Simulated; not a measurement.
BAs (I-4m2), PBE with spin-orbit coupling, rigid bands: Condition of this run: uniaxial stress along [001] of -9.6 GPa (compression positive) (the target of the relaxation). band gap 0.80 eV, N_c = 2.33e19 cm⁻³ and N_v = 4.04e18 cm⁻³ at 300 K, conductivity masses along z (a = (0.00, 2.37, 2.48) Å; b = (2.37, 0.00, 2.48) Å; c = (2.37, 2.37, 0.00) Å) of 0.232 mₑ (electrons) and 0.254 mₑ (holes). Take k_BT = 0.02585 eV.

Problem. Find the intrinsic carrier density and the intrinsic Fermi level.

Solution. n_i = √(N_c N_v) exp(−E_g/2k_BT) = 9.70e18 × exp(−15.47) = 1.8e12 cm⁻³. The level lies (k_BT/2) ln(N_v/N_c) = -23 meV from mid-gap (positive towards the conduction band). Each 0.1 eV added to the gap lowers n_i by a factor of 6.9.

Problem. A film of it is 3 nm thick, with its normal along the direction named. Estimate the confinement energies in an infinite well.

Solution. ħ²π²/(2m t²) = 0.376 eV·nm²/(m/mₑ × t²) gives 180 meV for electrons and 164 meV for holes, so the gap would widen to about 1.14 eV. Finite barriers and nonparabolic bands lower this, and with several valleys or bands the heaviest mass along the normal sets the lowest level, not this average.

Problem. What built-in voltage has an abrupt junction with N_A = 1e17 and N_D = 1e18 cm⁻³, all dopants ionised?

Solution. V_bi = E_g/e − (k_BT/e) ln(N_c N_v/(N_A N_D)) = 0.80 − 0.02585 × 6.85 = 0.62 V. It follows the computed gap one for one.

Rigid, parabolic bands with the computed gap; masses take one relaxation time for all states. Geometry: cell and atoms relaxed with PBEsol.
